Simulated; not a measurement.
A periodic model of amorphous Si24O51Cr2: The frame is taken from the quench, at a set temperature of 300 K (mean kinetic temperature of the stretch 356 K), run with the CHGNet potential and a short-range wall. O atoms were pushed apart under 1.9 Å during the dynamics, to hinder bonds among them. The volume is set by the preparation, not predicted. It is a model cell: composition and starting density were chosen by hand, and all elements were melted together. The stretch lasted under a few ps.

```xyz
77
Lattice="10.4763 0.0000 0.0000 0.0000 10.4763 0.0000 0.0000 0.0000 10.4763" Properties=species:S:1:pos:R:3 pbc="T T T"
Si     1.3274     1.7902     4.1893
Si     9.2391     2.8322     3.8001
Si     5.2106     5.4620     0.7054
Si     0.7687     0.7221     6.8765
Si     4.1301     3.3349     7.6986
Si     8.4298     1.2364     7.8803
Si     1.2770     7.0720     3.0326
Si     7.9950     3.8607     6.4045
Si     4.2624     1.2601     3.5800
Si     7.9487     6.8612     7.0699
Si     5.1012     3.8061     5.0444
Si     5.2580     6.0238     8.3961
Si     8.3829     0.7851     0.3984
Si     4.5458     8.9690     5.0648
Si    10.4714     5.7266     0.7580
Si     8.2854    10.3145     3.1191
Si     8.0439     3.8824     1.2260
Si     3.1077     8.1877     7.6229
Si     3.4593     1.3853     0.8018
Si     0.3646     9.2878     4.4572
Si     2.5540     4.0068    10.2283
Si     7.3055     9.4478     5.8166
Si     3.6852     0.4994     8.4271
Si     4.3244     6.3350     3.3373
O      8.5642     3.8644     2.8077
O      8.5468     5.3959     6.6406
O      6.4429     6.6316     7.4551
O      2.0346     0.6031     7.9425
O      0.7833     7.7731     4.4424
O      5.3019     2.2871     4.3434
O      4.8978     7.6228     4.1919
O      7.8327     0.2877     6.6921
O      3.9084     3.9716     6.2163
O      1.1147     0.1767     3.6769
O      4.7048     4.9357     3.9522
O     10.4055     7.2017     0.0576
O      3.8536     6.7858     7.9503
O      5.7235     6.3345     9.8846
O      3.9625     9.4403     8.3201
O      7.8858     0.5467     9.2841
O      6.5216     4.3981     1.0570
O      2.8405     2.0395     3.8028
O      8.7254     7.5600     8.3304
O      4.3510     1.7348     7.5550
O      3.2114     8.7012     5.9441
O      2.5621     0.2063     1.3189
O      9.5994     9.3334     3.3383
O      9.0779     4.8933     0.4967
O      5.1537     6.4731     1.9553
O      1.5326     8.3272     2.1055
O      8.0810     8.0136     5.9124
O      7.8549     2.7415     7.6269
O      3.8913     4.6299     0.4541
O      8.7509     1.2840     3.6062
O      5.1976     4.3768     8.2882
O      1.0345     1.8256     5.7614
O      9.9991     0.2402     0.5469
O      7.6119    10.4486     1.6185
O      2.3639     2.6074     0.5712
O      0.2783     6.0071     2.4321
O      4.2205    10.2064     4.0310
O      6.4982     4.0016     5.8021
O     10.0430     1.2344     7.7521
O      0.3826     2.8733     3.4773
O      2.7618     3.6906     8.6565
O      4.6105     1.6263     1.9018
O      9.0680     3.2368     5.3667
O      2.6788     6.2660     3.1739
O      1.5921     8.0451     8.0988
O      5.7172     9.1651     6.2114
O      4.0664     0.9498     9.8701
O      8.2751     2.3945     0.4666
O      7.1475     9.7278     4.1597
O      1.2510     4.8579     0.1069
O      0.3045     9.7680     6.0378
Cr    10.4593     7.7932     8.8447
Cr     0.8546    10.0463     1.7003
```

The numbers are results of PBE, scalar-relativistic without spin-orbit coupling (plane waves to 420 eV, PAW), not measurements. Sampling: the zone centre alone; Fermi-Dirac width 0.01 eV; collinear spin, started from moments on atoms; no Hubbard U, moments started parallel, and no other order was tried (at the end a net moment of 6.0 μB). One k-point is coarse where levels lie close to the Fermi energy, as here: forces can move by some tenths of an eV/Å on a denser mesh.

Task: What static pressure (without the ions' kinetic part) does the frame have on this sampling and cutoff?

Result: 0.52 GPa

Task: Which atoms bear the largest forces, and how large is the r.m.s. force component?

Result: Si23 (3.81 eV/Å along [-0.79, 0.41, -0.46]), Si9 (3.62 eV/Å along [0.14, 0.72, -0.68]), Si3 (3.54 eV/Å along [0.98, -0.18, 0.09]), O60 (3.53 eV/Å along [-0.55, -0.45, -0.70]), Si13 (2.71 eV/Å along [0.85, -0.30, -0.43]), O46 (2.70 eV/Å along [-0.72, -0.65, 0.25]), Si4 (2.68 eV/Å along [0.63, -0.70, 0.32]), Si5 (2.68 eV/Å along [-0.94, 0.33, 0.12]). The r.m.s. component is 0.98 eV/Å.
